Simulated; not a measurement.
Enthalpy of formation of TiSi (model structure, started from the WC type, P-6m2, No. 187, 2 atoms in the cell) at several levels of theory

No measured value is used here.

```tsv
level (code)	value (eV/atom)
PBE	-0.485
PBEsol	-0.570
PBE-D3(BJ)	-0.581
r²SCAN	(withheld)
```

Question: What belongs in the gaps?

Answer: 
- r²SCAN, value (eV/atom): -0.472

Each level is taken at its own relaxed cell. The program's density-functional and Hartree–Fock values are scalar-relativistic unless marked +SOC, with PAW data made under PBE.

A model structure was made by putting elements into a prototype or built by hand; it is no filed structure, need not be a known phase, and can be a saddle point held by its symmetry.
